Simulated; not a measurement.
# How far a parabola holds: energy against volume of CsCl-type TiCo

CsCl-type TiCo was calculated with PBE (plane waves, PAW). Settings: plane-wave cutoff 520 eV, 18×18×18 k mesh, Fermi–Dirac smearing 0.05 eV, no spin polarisation, scalar-relativistic PAW data made under PBE. The cell has no free parameter but its volume, all volumes share cutoff and mesh, and the runs aren't spin-polarised. Energies are free energies at the run's smearing, counted from the lowest row; static lattice.

```csv
V (Å³/atom),E (meV/atom)
12.335,?
12.598,12.60
12.860,3.05
13.123,0.00
13.385,2.81
13.647,10.90
```

Taking a parabola for E over the 5 complete rows: With u = V - 13.1, the rows have u = -0.5020, -0.2400, 0.0230, 0.2850, 0.5470. Least squares gives E = 0.044 - 3.311·u + 42.737·u². Residuals (row less fit): 0.124, -0.250, 0.010, 0.238, -0.120; standard error 0.273 (degrees of freedom: 2). The fitted curve has its minimum at V = 13.1, where E = -0.02. Its curvature is d²E/dV² = 2 × 42.737 meV/Å⁶, so B = V0·d²E/dV² × 0.1602 = 180 GPa.

Question: What does the fit predict for E at V = 12.335, and how far is the calculated value from it?

Answer: u = -0.7650, so E = 0.044 - 3.311 × (-0.7650) + 42.737 × (-0.7650)² = 27.588 meV/atom. The calculation gives 29.36 meV/atom, 1.772 meV/atom above the prediction (6.0 % of the range of E in the table). The row lies outside the fitted rows, so this is an extrapolation. From the scatter of the fitted rows alone, a prediction at this place has a standard error of 0.648 meV/atom, so the miss is 2.7 times that.

The residuals are curvature that a parabola lacks, not noise. A solid that stiffens under compression and softens on expansion lies above the parabola at the compressed end and under it at the expanded end, as this row does. A third-order Birch-Murnaghan fit to the whole scan has B0 = 179 GPa. Only scans are tabulated whose curvature falls smoothly with volume, and where the parabola meets the shown rows within 5 % of their range and misses the end by 0.1 meV or more.

Measured, for comparison: bulk modulus 154 GPa (room temperature, not corrected to a static lattice; as tabulated in Yamada et al. (2019), arXiv:1910.09660). Computed less measured: bulk modulus +16 %.
